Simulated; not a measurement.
RhGe under a change: biaxial strain +0.35 %, plane normal [001], relaxed out of plane

Take RhGe (space group Pnma, No. 62; a = 5.659 Å, b = 3.261 Å, c = 6.433 Å) as the base. Axes: x, y, z lie along a, b, c of the conventional cell.

Modification: biaxial strain +0.35 %, plane normal [001], relaxed out of plane (Cartesian); in-plane vectors clamped, the third vector and the atoms free.

Level of theory: plane-wave PAW DFT at the PBEsol level (unnamed code 420 eV), no spin-orbit coupling, earlier PAW set. Settings: 8×14×7 k-points along a, b, c, 0.05 eV Fermi–Dirac smearing, for both cells.

```json
[
 {"quantity": "volume per atom", "base": "14.84 Å³", "changed": "14.89 Å³", "shift": "+0.05 Å³"},
 {"quantity": "space group", "base": "Pnma (No. 62)", "changed": "Pnma (No. 62)", "shift": "–"},
 {"quantity": "shortest interatomic distance", "base": "2.462 Å", "changed": "2.464 Å", "shift": "+0.0027 Å"},
 {"quantity": "pressure (mean of the normal stresses, compression positive)", "base": "0.0 GPa", "changed": "-0.5 GPa", "shift": "-0.5 GPa"},
 {"quantity": "band gap", "base": "zero", "changed": "zero", "shift": "–"},
 {"quantity": "out-of-plane strain (rough)", "base": "–", "changed": "-0.39 %", "shift": "–"}
]
```

Without a gap, meshes like the base's 8×14×7 leave anisotropic stresses uncertain by several tenths of a GPa, and small strain energies with them. Whether these cells are dynamically stable was not tested. The final runs are not spin-polarised.
